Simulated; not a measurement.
# BeO: Li interstitial (started 1.57 Å from the nearest host atom)

Start from a 32-atom supercell of BeO in the wurtzite structure (space group P6_3mc, No. 186; a = 2.6928 Å, c = 4.3729 Å) at its relaxed geometry.

Modification: one Li atom is added in an open site, starting 1.57 Å from the nearest host atom, atoms relaxed at fixed cell, starting from a slightly rattled geometry.

Level of theory: PBEsol, no spin-orbit coupling. k-mesh 5×5×5 (Γ-centred); smearing 0.01 eV (Fermi–Dirac).

```yaml
pressure: 8.3 GPa (base 0.0 GPa)
gap_of_the_supercell: 0.44 eV (base 7.51 eV)
total_moment_of_the_cell: 1.0 μB
largest_displacement_of_a_host_atom_from_its_site_in_the_perfect_cell: 0.19 Å
final_site_of_the_added_atom: 6 O at 1.78–2.07 Å
```

Cost of the whole job for the changed cell (relaxation, final SCF and bands): very roughly 30 core-minutes.

The magnetic state is the one reached from the starting moments; the real material's order can differ, and small cells can't hold many antiferromagnetic ones. The cell is small, so the values are those of an ordered compound at a high defect concentration; dilute-limit values will differ. A gap here joins edges of opposite spin (a spin-flip gap). The defect cell is spin-polarised and ends with 1.0 μB.
